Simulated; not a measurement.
Output of an unnamed-code run (abridged):

```
WARN the atoms were moved onto the symmetric positions of the space group found under crystal.symmetry.tolerance 1.0e-5 (fractional …
WARN dft: RAYON_NUM_THREADS=1 ignored (pool sized by the plan → 1); use --threads N
Pseudopotentials: kind: paw
Pseudopotential: Hg, paw, valence charge 20
Pseudopotential: Te, paw, valence charge 16
Crystal: 6 atoms, lattice volume = 194.223 Å³
Basis set: ecut = 420 eV, 3773 PW (Γ)
Bands: 65, of which v1, the nominal top of the filled ones, is band 54 counted from 1 (53 counted from 0)
Symmetry: 6 space group operations
Space group: P3221 (ITA 154), of the structure as read, at distance tolerance 5.8e-5 Å
k-points: 17 of 108 (time reversal used)
PAW frozen core: Hg, regenerated for the run's functional, and the local potential with it
PAW frozen core: Te, regenerated for the run's functional, and the local potential with it
Initial density: superposition of atomic densities (chi_scale 0.1, normalization cell, long waves kept (reshape's long-wave potential 0.00 eV rms))
Initial wavefunctions: pseudopotential atomic-orbital guess
Eigensolver: davidson
Functional: x = slater, c = lda
SCF iter   1: F=—  HF=-61054.739979 eV  |F-HF|=—  |Δ(HF+E_count)|=         —  Δρ=2.30e-2  dr2=1.52e0  ethr=3.10e-3  ⟨swp⟩=7.9  Hψ=4632  notcnv=0  defer=7
all-band conjugate gradients solve this SCF's bands
preconditioner: auto → Resta (q_TF=auto, 2.474 Å⁻¹)
SCF iter   2: F=—  HF=-61054.373973 eV  |F-HF|=—  |Δ(HF+E_count)|=   3.66e-1  Δρ=1.10e-2  dr2=2.94e-1  ethr=1.41e-3  ⟨swp⟩=2.4  Hψ=1391  notcnv=0  defer=79
SCF iter   3: F=—  HF=-61054.281140 eV  |F-HF|=—  |Δ(HF+E_count)|=   9.28e-2  Δρ=2.56e-3  dr2=1.11e-2  ethr=2.72e-4  ⟨swp⟩=3.1  Hψ=1634  notcnv=0  defer=79
SCF iter   4: F=—  HF=-61054.279768 eV  |F-HF|=—  |Δ(HF+E_count)|=   1.37e-3  Δρ=5.15e-4  dr2=4.86e-4  ethr=1.03e-5  ⟨swp⟩=2.0  Hψ=1838  notcnv=0  defer=79
SCF iter   5: F=—  HF=-61054.279757 eV  |F-HF|=—  |Δ(HF+E_count)|=   1.18e-5  Δρ=7.21e-5  dr2=1.35e-5  ethr=4.50e-7  ⟨swp⟩=2.1  Hψ=1470  notcnv=0  defer=79
SCF iter   6: F=—  HF=-61054.279978 eV  |F-HF|=—  |Δ(HF+E_count)|=   2.21e-4  Δρ=2.32e-5  dr2=1.21e-6  ethr=1.25e-8  ⟨swp⟩=2.0  Hψ=1749  notcnv=0  defer=79
SCF iter   7: F=-61054.279978 eV  HF=-61054.279978 eV  |F-HF|=3.62e-8  |Δ(HF+E_count)|=   4.63e-8  Δρ=6.56e-6  dr2=9.69e-8  ethr=9.26e-11  ⟨swp⟩=13.0  Hψ=6282  notcnv=0
SCF 1 converged in 7 iterations: F = -61054.279978 eV  dr2 = 9.69e-8
SCF converged after 7 iterations
Free energy (F): -61054.279978 eV
Harris-Foulkes:  -61054.279978 eV  (|F-HF|=3.62e-8)
Internal energy: -61054.279978 eV  (E = F + TS)
E sigma→0 (E₀):  -61054.279978 eV
Fermi energy:    9.150130 eV
--- Per-component energies (eV) ---
  E_band       = -2283.365105
  E_kinetic    = 2243.384310
  E_local      = -14476.151389  (includes V_loc(G=0)·N_el)
  E_nonlocal   = 485.107229
  E_hartree    = 6547.585868
  E_xc         = -990.235282
  E_vxc        = -1052.192091  (∫ρ·V_xc dr)
  E_paw        = -42557.227514  (= ΣΔE_a)
  E_vpaw       = -2578.663435  (= ΣTr[D̂ρ^β])
  E_aug_tail   = 0.001417  (compensation charges beyond the density's cutoff)
  E_ewald      = -12310.508978
  E_core_change = 3.764361  (= ΣΔE_core)
  E_smearing   = -0.000000  (= −TS)
  E_closure    = 0.000000  (closes the sum)
  Σ components = -61054.279978   (vs F -61054.279978, Δ=0.00e0)
--- Forces (eV/Å), atoms counted from 1 ---
  atom   1  Hg    -0.02247779    -0.03893268     0.00000000
  atom   2  Hg     0.04495559     0.00000000     0.00000000
  atom   3  Hg    -0.02247780     0.03893268     0.00000000
  atom   4  Te    -0.03741448    -0.06480378     0.00000000
  atom   5  Te     0.07482896     0.00000000     0.00000000
  atom   6  Te    -0.03741448     0.06480378    -0.00000000
  max |Σ_I F_I| component: 6.48e-17 eV/Å
--- Stress (GPa, compression-positive) ---
       -2.750053       0.000000       0.000000
        0.000000      -2.750053      -0.000000
        0.000000      -0.000000      -3.050329
  P = ⅓ Tr σ = -2.8501 GPa (-28.501 kbar)
  The stress holds the Pulay correction. Without it, at fixed plane waves, as pw.x and ABINIT print it: P = -2.8893 GPa
--- Band table (eV; the first three rows and the last of 17) ---
  k-point 0: bands = ["-106.2189", "-106.2189", "-106.2189", "-54.5137", "-54.5137", "-54.5135", "-54.3668", "-54.3667", "-54.3667", "-54.3589", "-54.3589", "-54.3588", "-27.7191", "-27.7191", "-27.7178", "-27.7130", "-27.7129", "-27.7129", [...]
  k-point 1: bands = ["-106.2189", "-106.2189", "-106.2189", "-54.5137", "-54.5136", "-54.5136", "-54.3668", "-54.3667", "-54.3667", "-54.3590", "-54.3589", "-54.3589", "-27.7194", "-27.7186", "-27.7181", "-27.7130", "-27.7129", "-27.7129", [...]
  k-point 2: bands = ["-106.2189", "-106.2189", "-106.2189", "-54.5137", "-54.5137", "-54.5136", "-54.3668", "-54.3667", "-54.3667", "-54.3589", "-54.3589", "-54.3589", "-27.7192", "-27.7191", "-27.7177", "-27.7130", "-27.7128", "-27.7128", [...]
  k-point 16: bands = ["-106.2189", "-106.2189", "-106.2189", "-54.5137", "-54.5136", "-54.5136", "-54.3668", "-54.3668", "-54.3668", "-54.3589", "-54.3589", "-54.3589", "-27.7199", "-27.7184", "-27.7176", "-27.7130", "-27.7128", "-27.7126", [...]
```

The structure:

```xyz
6
Lattice="4.6489 0.0000 0.0000 -2.3245 4.0261 0.0000 0.0000 0.0000 10.3768" Properties=species:S:1:pos:R:3 pbc="T T T"
Hg     1.6000     2.7712     0.0000
Hg     1.4490     0.0000     6.9179
Hg    -0.7245     1.2549     3.4589
Te     1.1941     2.0683     5.1884
Te     2.2607     0.0000     1.7295
Te    -1.1303     1.9578     8.6473
```

Q: What input produced this log?

A: Other spellings and defaults could give the same log, and not every line can be read from it. The input that was run (DFT, LDA (PW92), plane waves, PAW files made with PBE):

Unnamed-code input:
```yaml
crystal:
  lattice:
    - [4.648941, 0.000000, 0.000000]
    - [-2.324471, 4.026101, 0.000000]
    - [0.000000, 0.000000, 10.376776]
  atoms:
    - { symbol: Hg, position_ang: [1.599979, 2.771246, 0.000000] }
    - { symbol: Hg, position_ang: [1.448982, 0.000000, 6.917854] }
    - { symbol: Hg, position_ang: [-0.724491, 1.254855, 3.458922] }
    - { symbol: Te, position_ang: [1.194127, 2.068289, 5.188388] }
    - { symbol: Te, position_ang: [2.260687, 0.000000, 1.729466] }
    - { symbol: Te, position_ang: [-1.130344, 1.957812, 8.647310] }
basis:
  ecutwfc: 420.0 eV
kpoints:
  mp_grid: { grid: [6, 6, 3] }
hamiltonian:
  xc: lda
  pseudopotentials: { paw: { folder: ./paw }, kind: paw }
scf:
  occupations: { method: fermi_dirac, width: 0.02 eV }
output:
  forces: true
  eigenvalues: true
  stress: true
```

The starting cell comes from a database of computed structures (which also holds hypothetical and non-ambient phases and stackings), without a prior relaxation at this level. Its lattice was rescaled by up to half a per cent. Spin-orbit coupling is off. The unnamed code's pressure includes its estimate of the finite-basis (Pulay) stress.

The unnamed code is a quantum-chemistry and plane-wave program.
